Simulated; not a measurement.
# A self-consistent single point of ZnGeN2 (Pna2_1, 16 atoms in the cell) with the unnamed code

Level of theory: PBE, PAW files (plane waves; the unnamed code).

This input was run:

Unnamed-code input:
```yaml
# ZnGeN2
crystal:
  lattice:
    - [5.44843800, 0.00000000, 0.00000000]
    - [0.00000000, 6.43014200, 0.00000000]
    - [0.00000000, 0.00000000, 5.18916500]
  atoms:
    - { symbol: Zn, position: [0.58333000, 0.87544000, 0.99931000] }
    - { symbol: Zn, position: [0.41667000, 0.12456000, 0.49931000] }
    - { symbol: Zn, position: [0.91667000, 0.37544000, 0.49931000] }
    - { symbol: Zn, position: [0.08333000, 0.62456000, 0.99931000] }
    - { symbol: Ge, position: [0.07680000, 0.12541000, 0.00026000] }
    - { symbol: Ge, position: [0.92320000, 0.87459000, 0.50026000] }
    - { symbol: Ge, position: [0.42320000, 0.62541000, 0.50026000] }
    - { symbol: Ge, position: [0.57680000, 0.37459000, 0.00026000] }
    - { symbol: N, position: [0.59769000, 0.85963000, 0.39243000] }
    - { symbol: N, position: [0.40231000, 0.14037000, 0.89243000] }
    - { symbol: N, position: [0.90231000, 0.35963000, 0.89243000] }
    - { symbol: N, position: [0.09769000, 0.64037000, 0.39243000] }
    - { symbol: N, position: [0.56613000, 0.39008000, 0.35900000] }
    - { symbol: N, position: [0.43387000, 0.60992000, 0.85900000] }
    - { symbol: N, position: [0.93387000, 0.89008000, 0.85900000] }
    - { symbol: N, position: [0.06613000, 0.10992000, 0.35900000] }
basis:
  ecutwfc: 30.9 Ry
kpoints:
  mp_grid: { grid: [3, 3, 3] }
hamiltonian:
  xc: pbe
  pseudopotentials: { paw: { folder: ./paw }, kind: paw }
scf:
  occupations: { method: fixed }
output:
  forces: true
  eigenvalues: true
  stress: true
```

Output (repeated stretches shortened):

```
WARN dft: RAYON_NUM_THREADS=1 ignored (pool sized by the plan → 1); use --threads N
Pseudopotentials: kind: paw
Pseudopotential: Zn, paw, valence charge 12
Pseudopotential: Ge, paw, valence charge 14
Pseudopotential: N, paw, valence charge 5
Crystal: 16 atoms, lattice volume = 181.798 Å³
Basis set: ecut = 420.4159175005146 eV, 3571 PW (Γ), exchange–correlation on 80×90×72 points (8 copies of the dense FFT grid, shifted against one another)
Bands: 88, of which v1, the nominal top of the filled ones, is band 72 counted from 1 (71 counted from 0)
Symmetry: 4 space group operations
Space group: Pna21 (ITA 33), of the structure as read, at distance tolerance 5.7e-5 Å
k-points: 8 of 27 (time reversal used)
Initial density: superposition of atomic densities (chi_scale 0.1, normalization cell, long waves kept (reshape's long-wave potential 0.03 eV rms))
Initial wavefunctions: pseudopotential atomic-orbital guess
Eigensolver: davidson
Functional: x = pbe(κ = 0.804, μ = 0.2195149727645171), c = pbe(β = 0.06672455060314922)
SCF iter   1: F=—  HF=-33536.100895 eV  |F-HF|=—  |Δ(HF+E_count)|=         —  Δρ=1.07e-1  dr2=2.00e1  ethr=3.10e-3  ⟨swp⟩=5.0  Hψ=2437  notcnv=0  defer=106
all-band conjugate gradients solve this SCF's bands
preconditioner: auto → Resta (q_TF=auto, 2.624 Å⁻¹)
SCF iter   2: F=—  HF=-33530.894246 eV  |F-HF|=—  |Δ(HF+E_count)|=    5.21e0  Δρ=3.78e-2  dr2=1.56e0  ethr=3.10e-3  ⟨swp⟩=3.0  Hψ=1294  notcnv=0  defer=105
SCF iter   3: F=—  HF=-33530.669532 eV  |F-HF|=—  |Δ(HF+E_count)|=   2.25e-1  Δρ=1.98e-2  dr2=4.74e-1  ethr=1.08e-3  ⟨swp⟩=2.0  Hψ=1113  notcnv=0  defer=112
SCF iter   4: F=—  HF=-33530.681561 eV  |F-HF|=—  |Δ(HF+E_count)|=   1.20e-2  Δρ=1.16e-2  dr2=1.30e-1  ethr=3.29e-4  ⟨swp⟩=2.1  Hψ=970  notcnv=0  defer=111
SCF iter   5: F=—  HF=-33530.649308 eV  |F-HF|=—  |Δ(HF+E_count)|=   3.23e-2  Δρ=2.57e-3  dr2=8.91e-3  ethr=9.05e-5  ⟨swp⟩=2.0  Hψ=1157  notcnv=0  defer=112
SCF iter   6: F=—  HF=-33530.655463 eV  |F-HF|=—  |Δ(HF+E_count)|=   6.15e-3  Δρ=9.48e-4  dr2=9.00e-4  ethr=6.19e-6  ⟨swp⟩=2.0  Hψ=1220  notcnv=0  defer=112
SCF iter   7: F=—  HF=-33530.655113 eV  |F-HF|=—  |Δ(HF+E_count)|=   3.50e-4  Δρ=3.58e-4  dr2=1.60e-4  ethr=6.25e-7  ⟨swp⟩=2.0  Hψ=1220  notcnv=0  defer=112
SCF iter   8: F=—  HF=-33530.655336 eV  |F-HF|=—  |Δ(HF+E_count)|=   2.23e-4  Δρ=9.28e-5  dr2=1.47e-5  ethr=1.11e-7  ⟨swp⟩=2.0  Hψ=1167  notcnv=0  defer=101
SCF iter   9: F=—  HF=-33530.655332 eV  |F-HF|=—  |Δ(HF+E_count)|=   4.07e-6  Δρ=2.71e-5  dr2=7.28e-7  ethr=1.02e-8  ⟨swp⟩=2.0  Hψ=1044  notcnv=0  defer=76
SCF iter  10: F=—  HF=-33530.655333 eV  |F-HF|=—  |Δ(HF+E_count)|=   6.02e-7  Δρ=8.05e-6  dr2=1.15e-7  ethr=6.94e-11  ⟨swp⟩=13.6  Hψ=3927  notcnv=0
SCF iter  11: F=-33530.655333 eV  HF=-33530.655333 eV  |F-HF|=6.87e-8  |Δ(HF+E_count)|=   4.74e-8  Δρ=6.71e-6  dr2=8.68e-8  ethr=6.94e-11  ⟨swp⟩=5.1  Hψ=2228  notcnv=0
SCF 1 converged in 11 iterations: F = -33530.655333 eV  dr2 = 8.68e-8
SCF converged after 11 iterations
Free energy (F): -33530.655333 eV
Harris-Foulkes:  -33530.655333 eV  (|F-HF|=6.87e-8)
Internal energy: -33530.655333 eV  (E = F + TS)
E sigma→0 (E₀):  -33530.655333 eV
Fermi energy:    9.746923 eV
--- Per-component energies (eV) ---
  E_band       = -153.067024
  E_kinetic    = 1995.467128
  E_local      = -16578.471482  (includes V_loc(G=0)·N_el)
  E_nonlocal   = 4461.971163
  E_hartree    = 7043.261644
  E_xc         = -1073.070488
  E_vxc        = -1064.997429  (∫ρ·V_xc dr)
  E_paw        = -16695.967584  (= ΣΔE_a)
  E_vpaw       = -3053.564743  (= ΣTr[D̂ρ^β])
  E_aug_tail   = 0.006080  (compensation charges beyond the density's cutoff)
  E_ewald      = -12683.851795
  E_smearing   = -0.000000  (= −TS)
  E_closure    = 0.000000  (closes the sum)
  Σ components = -33530.655333   (vs F -33530.655333, Δ=0.00e0)
--- Forces (eV/Å), atoms counted from 1 ---
  atom   1  Zn     0.00997616    -0.00199889     0.01659449
  atom   2  Zn    -0.00997616     0.00199889     0.01659449
  atom   3  Zn    -0.00997616    -0.00199889     0.01659449
  atom   4  Zn     0.00997616     0.00199889     0.01659449
  atom   5  Ge     0.00230706     0.01529971     0.00265187
  atom   6  Ge    -0.00230706    -0.01529971     0.00265187
  atom   7  Ge    -0.00230706     0.01529971     0.00265187
  atom   8  Ge     0.00230706    -0.01529971     0.00265187
  atom   9  N     -0.07393631     0.13605488    -0.11485074
  atom  10  N      0.07393631    -0.13605488    -0.11485074
  atom  11  N      0.07393631     0.13605488    -0.11485074
  atom  12  N     -0.07393631    -0.13605488    -0.11485074
  atom  13  N      0.07121508    -0.14996990     0.09558392
  atom  14  N     -0.07121508     0.14996990     0.09558392
  atom  15  N     -0.07121508    -0.14996990     0.09558392
  atom  16  N      0.07121508     0.14996990     0.09558392
  max |Σ_I F_I| component: 8.19e-5 eV/Å
--- Stress (GPa, compression-positive) ---
        5.876827       0.000000       0.000000
        0.000000       5.831939       0.000000
        0.000000       0.000000       6.090917
  P = ⅓ Tr σ = 5.9332 GPa (59.332 kbar)
  The stress holds the Pulay correction. Without it, at fixed plane waves, as pw.x and ABINIT print it: P = 5.5713 GPa
--- Band table (eV; the first three rows and the last of 8) ---
  k-point 0: bands = ["-14.2617", "-14.2602", "-14.2514", "-14.2411", "-14.2392", "-14.2072", "-14.2028", "-14.1703", "-14.1679", "-14.1605", "-14.1553", "-14.1539", "-14.1157", "-14.1021", "-14.0997", "-14.0872", "-14.0859", "-14.0854", "-14.0780", [...]
  k-point 1: bands = ["-14.2580", "-14.2533", "-14.2504", "-14.2417", "-14.2383", "-14.2193", "-14.1966", "-14.1772", "-14.1643", "-14.1595", "-14.1570", "-14.1568", "-14.1073", "-14.0968", "-14.0964", "-14.0925", "-14.0888", "-14.0867", "-14.0795", [...]
  k-point 2: bands = ["-14.2618", "-14.2608", "-14.2459", "-14.2413", "-14.2382", "-14.2268", "-14.1820", "-14.1695", "-14.1688", "-14.1611", "-14.1593", "-14.1563", "-14.1125", "-14.1059", "-14.0972", "-14.0917", "-14.0851", "-14.0827", "-14.0767", [...]
  k-point 7: bands = ["-14.2613", "-14.2566", "-14.2518", "-14.2490", "-14.2244", "-14.2165", "-14.1961", "-14.1894", "-14.1649", "-14.1600", "-14.1520", "-14.1487", "-14.1087", "-14.1038", "-14.0979", "-14.0952", "-14.0846", "-14.0809", "-14.0775", [...]
```

The run converged in 11 iterations.

The starting cell comes from a database of computed structures (which also holds hypothetical and non-ambient phases and stackings), without a prior relaxation at this level. Its lattice was rescaled by a random factor within 2.5 % of one. With a pressure of about 6 GPa the cell is away from its equilibrium volume at this level. The unnamed code's pressure includes its estimate of the finite-basis (Pulay) stress.
